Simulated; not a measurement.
Defect: Ru-vacancy pair (Ru on one host W site, one W site vacant) in bcc W, neutral cell. The step: Ru and the vacancy change places (Ru-vacancy distance between ideal sites 2.76 Å throughout); the atom moves 2.75 Å along (0.50, 0.50, 0.49) of the unit cell; the moving atom starts with neighbours 3 W at 2.74, 3 W at 2.76, W at 2.77, 3 W at 3.15, 2 W at 3.18, W at 3.22 Å and ends with 3 W at 2.74, 3 W at 2.76, W at 2.77, 3 W at 3.15, 2 W at 3.18, W at 3.22 Å. DFT values are from the program (plane-wave PAW, 420 eV unless said) in a cell of 36 host sites, spin-restricted, static, with no finite-size correction. Forms of the defect that were not tried may lie lower. For the PBE band: the saddle point's order was not checked, and it lies on a symmetry element of the cell, where a band can be held. Barriers on the 2×2×3 mesh are not converged in k-points: PBE's rises from 1.10 to 1.28 eV on the denser mesh, so the r2SCAN value is to be compared only with PBE on the same mesh, and is no converged barrier.

```
Level                                                                           Forward barrier (eV)  Cost of the band or of the saddle's single point
------------------------------------------------------------------------------  --------------------  ------------------------------------------------
CHGNet universal potential (has no charge state), its own band                                  0.76                                                 -
PBE, a 2×2×3 k-point mesh shifted by half a step, band relaxed                                  1.10                      very roughly 60 core-minutes
PBE, a 3×3×5 k-point mesh shifted by half a step, same geometries                               1.28                       very roughly 8 core-minutes
r2SCAN at 500 eV, a 2×2×3 k-point mesh shifted by half a step, same geometries                   ___                            roughly 6 core-minutes
```

**Question.** Complete the blanks.

**Answer.** 
- r2SCAN at 500 eV, a 2×2×3 k-point mesh shifted by half a step, same geometries, Forward barrier (eV): 1.30

The program is a first-principles code.
